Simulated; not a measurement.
# Monolayer 1T PbI2 under -4 % biaxial strain

The numbers are results of HSE06, at the PBE geometry (plane waves to 420 eV, PAW), not measurements.

Model: 3-atom slab, 6x6x1 mesh, Fermi-Dirac 0.025 eV, dipole correction, single point; on the structure that PBE left under its start's symmetry; no spin, no spin-orbit, no U.

```
Quantity                                                                   Value
-----------------------------------------------  -------------------------------
gap of the slab on its k-mesh                                            3.43 eV
highest filled level below the top vacuum level                          6.84 eV
cost                                             around 110 core-seconds (rough)
```
